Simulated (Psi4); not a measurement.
Psi4 1.11, HF/cc-pvdz, scf_type pk: Ca(Br)(k2OAc)(NH3)2 (CC1[O][Ca](<-[NH3])(<-[NH3])([Br])<-[O]=1), 17 atoms. The geometry is a generated start, not checked to be a minimum at this level.

| Property | Value |
|---|---|
| task | energy |
| method | scf |
| basis | cc-pvdz |
| scf_type | pk |
| guess | auto, which took SAD (default) |
| diis_max_vecs | 10 (default) |
| scf_initial_accelerator | adiis (default) |
| e_convergence | 1e-06 (default) |
| d_convergence | 1e-06 (default) |
| basis functions | 183 |

On 4 threads. Build: conda-forge: OpenMP (LLVM), MKL, Libint2. One run each, on a shared machine, so no times are given.

Values of memory tried: 8 GB, 4 GB, 2 GB, 1 GB, 0.5 GB, 0.3 GB.

Q: What happens as the memory setting falls?

A: It runs down to 0.3 GB, the lowest tried, with the same result. At 8 GB: SCF: PK in core. From 2 GB down: SCF: PK on disk.

| memory | path | peak memory |
|---|---|---|
| 8 GB | SCF: PK in core | 2.9 GiB |
| 4 GB | SCF: PK in core | 2.9 GiB |
| 2 GB | SCF: PK on disk | 2.2 GiB |
| 1 GB | SCF: PK on disk | 1.4 GiB |
| 0.5 GB | SCF: PK on disk | 1.1 GiB |
| 0.3 GB | SCF: PK on disk | 0.94 GiB |

Peak memory is the kernel's count for the largest process, libraries included and scratch files not. The peak passes the setting at 2 GB, 1 GB, 0.5 GB, 0.3 GB: it is no hard cap.
